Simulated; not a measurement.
## A computed series for MoTe2: pressure series

Base system: MoTe2 (space group P6_3/mmc, No. 194; a = 3.4340 Å, c = 13.3294 Å; layered, stacked along the Cartesian z axis).

Cell and atoms are relaxed at each pressure.

The values are results of PBEsol-D3(BJ) (PAW; 420 eV plane waves; no spin-orbit coupling), not measurements.

Problem. Only one of these keeps a band gap. Which?
A. pressure −1 GPa
B. pressure 5 GPa
C. pressure 7.5 GPa

Solution. A, pressure −1 GPa. Computed: pressure −1 GPa: 0.42 eV; pressure 7.5 GPa: zero; pressure 5 GPa: zero

The mesh was chosen for an insulator and is coarse for the gapless case. With Te present, leaving out spin-orbit coupling can change the band edges. Load acts through the strain it causes; cell and atoms are relaxed under it. Stability against distortions was not tested. Competing high-pressure phases were not computed. The final runs are not spin-polarised. The zero or small gap of MoTe2 under pressure 7.5 GPa and MoTe2 under pressure 5 GPa can change with the level of theory.
